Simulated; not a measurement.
Base system: Ag in the fcc (Cu type) structure (space group Fm-3m, No. 225; relaxed with 0.1 eV smearing).

```
Ag
1.0
    0.00000     2.07447     2.07447
    2.07447     0.00000     2.07447
    2.07447     2.07447     0.00000
Ag
1
Direct
  0.00000   0.00000   0.00000
```

Cartesian axes are those of the cell as printed.

The values are results of PBE/PAW, spin-orbit coupling left out, earlier PAW set, not measurements.

For the base:

| Property | Value |
|---|---|
| Shortest interatomic distance | 5.544 bohr |
| Pressure | 0.0 GPa |

Perturbation: biaxial strain +3.69 %, plane normal [110], relaxed out of plane (Cartesian); in-plane vectors clamped, the third vector and the atoms free.

### Question
How does this affect the shortest interatomic distance?

### Answer
The shortest interatomic distance shrinks by 0.156 bohr to 5.388 bohr.

### Question
What happens to the pressure?

### Answer
The pressure (mean of the normal stresses, compression positive) goes from zero to -3.1 GPa.

A biaxial case was relaxed in a doubled cell and then solved in the primitive one. Stability against distortions was not tested.
